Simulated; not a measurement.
**tetragonal MoSi2 (1 1 0) on silicon (0 0 1), Sb on 3 of 6 substrate sites at each interface (film strained to the substrate, started from cuts of the bulks and a machine-learned relaxation; slabs Si66Sb6 and Mo20Si40, which can lie off the formulas)**

A periodic stack without vacuum, tetragonal MoSi2 (1 1 0) on silicon (0 0 1), Sb on 3 of 6 substrate sites at each interface (film strained to the substrate, started from cuts of the bulks and a machine-learned relaxation; slabs Si66Sb6 and Mo20Si40, which can lie off the formulas): substrate slab Si66Sb6, film Mo20Si40, surface cells [[2, 0], [2, 3]] and [[2, 1], [-1, 2]], film strained by -1.7 and +2.0 %, outermost planes Si/Si and MoSi/MoSi as cut, which need not be the usual terminations and can put a slab off its formula.

The start was prepared with a machine-learned potential, and the result is one local minimum, with the in-plane cell held and forces under 0.04 eV/Å; the film can end far from its bulk form.

Level of theory: PBE (plane waves to 420 eV, PAW). Scalar-relativistic, without spin–orbit coupling; the runs are not spin-polarised. Its k-point mesh 4×3×1, Fermi–Dirac width 0.05 eV.

The interface area is 89.8 Å², the period comes out as 26.60 Å and the heights between the nearest atoms of the two slabs at the two interfaces comes out as 1.98 and 1.82 Å. The Sb–Si contacts across the interfaces within 1.22 times the sum of covalent radii comes out as 10, mean 2.83 Å, the Mo–Sb contacts across the interfaces within 1.22 times the sum of covalent radii is 8, mean 2.94 Å and the Si–Si contacts across the interfaces within 1.22 times the sum of covalent radii is 7, mean 2.56 Å. The Mo–Si contacts across the interfaces within 1.22 times the sum of covalent radii comes out as 6, mean 2.54 Å and the hole barrier (PBE) comes out as 0.46 eV. The electron barrier (PBE) is 0.14 eV.

```xyz
132
Lattice="7.7350 0.0002 0.1120 -3.8668 11.6033 -0.1261 3.2910 0.1605 26.6510" Properties=species:S:1:pos:R:3 pbc="T T T"
Si     4.1047    11.5098     2.4949
Si     0.6923    11.4793     2.4419
Si     0.4747     3.8490     2.5021
Si     3.9539     3.6991     2.5542
Si     0.3120     7.6892     2.4977
Si     4.4851     7.6541     2.5607
Sb    -1.4501    10.9131     1.1322
Si     2.4506    11.3458     0.7618
Si     2.2093     3.8440     0.9197
Sb     6.0792     3.9726     1.1764
Sb     2.4467     7.5518     0.9275
Si    -1.4432     8.1310     0.9807
Si     6.1622     1.8881     5.2940
Si     2.2803     1.7995     5.2474
Si     6.1330     5.7036     5.2880
Si     2.2924     5.7534     5.2513
Si    -1.5459     9.6193     5.1169
Si     2.3324     9.5666     5.3293
Si     0.3725     1.8732     3.8229
Si     4.2382     1.8037     3.9087
Si     0.3734     5.7589     3.8669
Si     4.2137     5.6842     3.8703
Si     0.5068     9.5983     3.8679
Si     4.2002     9.5920     3.9026
Si     4.1820    11.5510     7.9856
Si     0.3331    11.5556     7.9133
Si     0.3402     3.7933     7.9458
Si     4.1776     3.7931     8.0030
Si     0.3010     7.6655     7.9402
Si     4.2120     7.6726     8.0123
Si    -1.5986    11.5137     6.5382
Si     2.2870    11.5737     6.5738
Si     2.2803     3.7796     6.5762
Si     6.1448     3.7953     6.6868
Si     2.2837     7.6374     6.6654
Si     6.1352     7.6799     6.6149
Si     6.0864     1.8796    10.7849
Si     2.2195     1.8991    10.7786
Si     6.0872     5.7094    10.7700
Si     2.2204     5.7673    10.6873
Si    -1.6495     9.6459    10.5629
Si     2.2104     9.6199    10.7449
Si     8.0560     1.8871     9.4681
Si     4.1579     1.8847     9.4089
Si     0.2965     5.7309     9.3062
Si     4.1842     5.7309     9.3646
Si     0.3271     9.6221     9.2822
Si     4.1392     9.6223     9.3527
Si     4.1478    11.5853    13.4659
Si     0.2123    11.5770    13.4059
Si     7.9855     3.8493    13.5672
Si     4.1110     3.8408    13.5158
Si     0.1587     7.6952    13.3656
Si     4.1898     7.6979    13.4230
Si    -1.6681    11.5286    11.9748
Si     2.1990    11.5930    12.0871
Si     2.2014     3.8782    12.1043
Si     6.0672     3.7882    12.1725
Si     2.1929     7.6634    12.1051
Si     6.0642     7.7186    12.0126
Sb     6.0250     1.3951    16.2633
Si     2.1479     1.8195    16.4703
Si     5.9906     5.9074    16.5540
Sb     2.1332     6.3529    16.0853
Sb     5.9921     9.6912    16.4176
Si     2.1304     9.1277    16.2461
Si     8.1614     1.9429    14.9356
Si     3.9129     1.9238    14.8771
Si    -0.0127     5.7924    14.7700
Si     4.3156     5.7908    14.8310
Si     0.3706     9.6123    14.7342
Si     3.9324     9.6174    14.7836
Mo     5.9505     2.8690    18.6439
Mo     5.9497     7.5265    18.5640
Mo     2.0837     0.4197    18.5540
Mo     2.0820     5.1818    18.6054
Mo     2.0804     9.7502    18.6829
Mo     5.9176     0.5391    20.9091
Mo     5.9168     5.1865    20.8491
Mo     5.9178     9.8008    20.8582
Mo     2.0513     2.8191    20.7915
Mo     2.0483     7.4673    20.8307
Mo     2.0190     9.8185    23.0415
Mo     5.8783     2.8759    23.1989
Mo     5.8836     7.5037    23.1330
Mo     9.7517     0.5129    23.2529
Mo     2.0132     5.1513    23.1059
Mo     1.9827     7.5581    25.2160
Mo     5.8509     0.4951    25.3526
Mo     5.8487     5.3039    25.4491
Mo     5.8488     9.7991    25.4267
Mo     1.9799     2.7835    25.3648
Si     8.5173     2.8496    18.6080
Si     0.7975     7.4905    18.5645
Si     4.6682     0.4452    18.6143
Si     4.6281     5.1323    18.5672
Si     4.5617     9.7790    18.7026
Si     7.2751     5.1280    18.6006
Si    -0.3986     9.7808    18.6338
Si     3.3854     2.8592    18.5120
Si     3.3644     7.4907    18.6055
Si     7.2322     0.4378    18.6389
Si     8.5081     0.5299    20.9143
Si     0.7710     5.1595    20.7916
Si     0.7720     9.8041    20.8364
Si     4.6404     2.8392    20.8368
Si     4.6475     7.4737    20.8137
Si     7.1920     2.8413    20.8838
Si     7.1886     7.4732    20.8515
Si     3.3280     0.5324    20.8434
Si     3.3271     5.1566    20.8371
Si     3.3279     9.8036    20.8730
Si     4.6122     9.8239    23.1448
Si     8.4751     2.8543    23.2367
Si     0.7421     7.4905    23.0164
Si     4.6071     0.5380    23.1543
Si     4.6090     5.1606    23.1703
Si     7.1628     0.5336    23.1864
Si     7.1637     5.1646    23.2035
Si    -0.5827     9.8232    23.0575
Si     3.3016     2.8585    23.1820
Si     3.2899     7.4900    23.0413
Si     4.4582     7.5172    25.2405
Si     8.3718     0.5622    25.4767
Si     8.4372     5.2945    25.5568
Si     0.7057     9.8132    25.2610
Si     4.5706     2.7704    25.6299
Si     3.2607     9.8169    25.3177
Si     7.1323     2.8420    25.4638
Si     7.2267     7.5326    25.2968
Si     3.3098     0.5433    25.3988
Si     3.2680     5.2276    25.3809
```
